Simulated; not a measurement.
# Ti2CS: pressure series

Consider Ti₂CS (space group P6_3/mmc, No. 194; a = 3.166 Å, c = 11.144 Å).

Cell and atoms are relaxed at each pressure.

Method: PBEsol (PAW, no spin-orbit coupling).

Notes on the quantities. enthalpy: H = E + PV relative to the base's energy.

| variant | volume per atom | enthalpy |
|---|---|---|
| base | 12.09 Å³ | – |
| pressure −2 GPa | 12.22 Å³ | -0.15 eV/atom |
| pressure −1 GPa | 12.15 Å³ | -0.08 eV/atom |
| pressure 0.3 GPa | 12.07 Å³ | +0.02 eV/atom |
| pressure 0.7 GPa | 12.05 Å³ | +0.05 eV/atom |
| pressure 1.5 GPa | 12.00 Å³ | +0.11 eV/atom |
| pressure 3 GPa | 11.91 Å³ | +0.22 eV/atom |
| pressure 5 GPa | 11.80 Å³ | +0.37 eV/atom |
| pressure 7.5 GPa | 11.67 Å³ | +0.56 eV/atom |
| pressure 10 GPa | 11.54 Å³ | +0.74 eV/atom |

Load acts through the strain it causes; cell and atoms are relaxed under it. No phonon test of stability was made. Competing high-pressure phases were not computed. All final runs are without spin polarisation.
